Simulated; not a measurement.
Take GaN in the wurtzite structure (space group P6_3mc, No. 186; a = 3.1826 Å, c = 5.1853 Å) as the base.

The other end (x = 1) is InN in the wurtzite structure (space group P6_3mc, No. 186): 15.47 Å³/atom, gap zero.

The values are results of PBEsol, no spin-orbit coupling, not measurements.

Before the change:

The volume per atom is 11.37 Å³.

Perturbation: In replaces 66.7 % of the Ga, ordered in a cell of 12 atoms (starting symmetry P6_3mc) and fully relaxed.

Starting cell:

```xyz
12
Lattice="-1.7099 -2.9616 0.0000 -1.7099 2.9616 0.0000 0.0000 0.0000 -16.7149" Properties=species:S:1:pos:R:3 pbc="T T T"
In    -1.7099     0.9872   -16.7098
Ga    -1.7099     0.9872   -11.1382
In    -1.7099     0.9872    -5.5666
In    -1.7099    -0.9872   -13.9240
In    -1.7099    -0.9872    -8.3524
Ga    -1.7099    -0.9872    -2.7807
N     -1.7099     0.9872   -13.2366
N     -1.7099     0.9872    -7.6649
N     -1.7099     0.9872    -2.0933
N     -1.7099    -0.9872   -16.0224
N     -1.7099    -0.9872   -10.4508
N     -1.7099    -0.9872    -4.8791
```

### Question
What does the calculation give for the mean first-shell distances and volume per atom after the change?

### Answer
The mean first-shell distances amounts to Ga–N 2.020 Å (shortest bond in GaN 1.946 Å), In–N 2.130 Å (shortest bond in InN 2.156 Å); the volume per atom increases by 2.73 Å³, from 11.37 Å³ to 14.10 Å³.

These are small ordered cells, not random alloys; other orderings at the same x differ. Whether these cells are dynamically stable was not tested. All final runs are without spin polarisation. A zero or small gap of In2GaN3 and InN can be the functional's error rather than a property of the material.
